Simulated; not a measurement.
Ge_N in metastable zinc-blende AlN: one set of geometries, relaxed with PBE, evaluated (PAW, plane waves to 420 eV, 500 eV under r2SCAN) with PBE, r2SCAN.

Cell and caveats: 64-site cell; 2×2×2 shifted k-points; start: the N site; charged states image-corrected; finite-size errors of tenths of an eV.

```json
[
 {"quantity": "host gap (eV)", "PBE": "3.31", "r2SCAN": "[?]"},
 {"quantity": "ε(+1/0) above the VBM (eV)", "PBE": "1.58", "r2SCAN": "[?]"},
 {"quantity": "ε(0/−1) above the VBM (eV)", "PBE": "2.21", "r2SCAN": "[?]"},
 {"quantity": "largest moment on one atom at charge +1 (μB)", "PBE": "0.36", "r2SCAN": "[?]"},
 {"quantity": "neutral formation energy against germanium, N2 molecule in a box (eV)", "PBE": "8.33", "r2SCAN": "[?]"},
 {"quantity": "largest moment on one atom at charge 0 (μB)", "PBE": "0.17", "r2SCAN": "[?]"}
]
```

Question: Given the lower rungs, what does r2SCAN give?

Answer: 
- host gap (eV), r2SCAN: 3.92
- ε(+1/0) above the VBM (eV), r2SCAN: 1.79
- ε(0/−1) above the VBM (eV), r2SCAN: 2.47
- largest moment on one atom at charge +1 (μB), r2SCAN: 0.39
- neutral formation energy against germanium, N2 molecule in a box (eV), r2SCAN: 8.63
- largest moment on one atom at charge 0 (μB), r2SCAN: 0.18

The program is an electronic-structure code.
